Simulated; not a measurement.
# Sn: response to strain

Base system: Sn in the diamond structure (space group Fd-3m, No. 227; a = 6.656 Å; relaxed with 0.1 eV smearing). Axes: x, y, z lie along the cube axes.

Strains are applied to the cell and any free atomic positions relax; under biaxial strain the out-of-plane vector relaxes too.

Calculations: PBE (PAW; 420 eV plane waves; without spin-orbit coupling), earlier PAW set.

Candidates:
(a) isotropic strain +1.72 %
(b) biaxial strain +1.39 %, plane normal [111], relaxed out of plane
(c) biaxial strain +0.92 %, plane normal [110], relaxed out of plane

Notes on the quantities. energy relative to the base: free energy F.

Problem. Order them by energy relative to the base, lowest first.

Solution. (c) biaxial strain +0.92 %, plane normal [110], relaxed out of plane (+1.4 meV/atom), (b) biaxial strain +1.39 %, plane normal [111], relaxed out of plane (+3.3 meV/atom), (a) isotropic strain +1.72 % (+10 meV/atom)

A biaxial case was relaxed in a doubled cell and then solved in the primitive one. No phonon test of stability was made.
